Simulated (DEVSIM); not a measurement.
System: Au/Ta2O5/SiO2/p-Si capacitor, at 300 K.

```csv
layer (left to right),material,thickness (nm),Na (cm⁻³)
1,Ta2O5,2.80,-
2,SiO2,0.970,-
3,Si,9100,4e15
```

Metal gate on the left, work function 5.1 eV. Fixed charge at the semiconductor interface -2.5e11 cm⁻² (in units of +e); no interface traps.

Constants are typed, rounded textbook-type inputs, not results; the design itself was drawn at random and stands for no fabricated device. Values at 300 K; Nc and Nv go as T^1.5, mobilities as T to minus their exponent, the gap by Varshni's rule with the affinity fixed.

```csv
parameter,Ta2O5,SiO2,Si
gap (eV),4.4,9,1.124
affinity (eV),3.3,0.9,4.05
permittivity,24,3.9,11.7
Nc (cm⁻³),-,-,2.86e19
Nv (cm⁻³),-,-,3.1e19
Varshni α (eV/K),-,-,0.000473
Varshni β (K),-,-,636
```

DEVSIM, 1D Poisson equation in equilibrium, Boltzmann statistics, complete ionisation; no quantum confinement or tunnelling. Metal contacts follow the ideal Schottky-Mott rule: no Fermi-level pinning, no interface dipoles.

Base results: capacitance of the dielectric stack (μF/cm²) 2.42; threshold voltage (band bending 2φF) (V) 0.85; flat-band voltage (V) 0.17; minimum of the low-frequency capacitance (μF/cm²) 0.0258.

### Question
What follows from this one change: temperature 300 → 350 K?

### Answer
capacitance of the dielectric stack little changed (2.42 μF/cm²); threshold voltage (band bending 2φF) 0.85 → 0.80 V; flat-band voltage 0.17 → 0.23 V; minimum of the low-frequency capacitance 0.0258 → 0.0285 μF/cm².

### Question
What follows from this one change: interface trap density 0 → 1e+10 cm^-2 eV^-1?

### Answer
capacitance of the dielectric stack little changed (2.42 μF/cm²); threshold voltage (band bending 2φF) little changed (0.85 V); flat-band voltage little changed (0.17 V); minimum of the low-frequency capacitance 0.0258 → 0.0274 μF/cm².

### Question
What follows from this one change: fixed charge -2.5e+11 → 2.3e+12 cm^-2?

### Answer
capacitance of the dielectric stack little changed (2.42 μF/cm²); threshold voltage (band bending 2φF) 0.85 → 0.68 V; flat-band voltage 0.17 → 0.01 V; minimum of the low-frequency capacitance 0.0258 → 0.0253 μF/cm².

### Question
What follows from this one change: substrate doping 4e+15 → 2e+14 cm^-3?

### Answer
capacitance of the dielectric stack little changed (2.42 μF/cm²); threshold voltage (band bending 2φF) 0.85 → 0.76 V; flat-band voltage 0.17 → 0.25 V; minimum of the low-frequency capacitance 0.0258 → 0.00683 μF/cm².

### Question
What follows from this one change: gate work function 5.1 → 5.25 eV?

### Answer
capacitance of the dielectric stack little changed (2.42 μF/cm²); threshold voltage (band bending 2φF) 0.85 → 1.00 V; flat-band voltage 0.17 → 0.32 V; minimum of the low-frequency capacitance 0.0258 → 0.0251 μF/cm².

### Question
What follows from this one change: Ta2O5 thickness 0.0028 → 0.0024 μm?

### Answer
capacitance of the dielectric stack 2.42 → 2.54 μF/cm²; threshold voltage (band bending 2φF) little changed (0.85 V); flat-band voltage little changed (0.17 V); minimum of the low-frequency capacitance little changed (0.0258 μF/cm²).
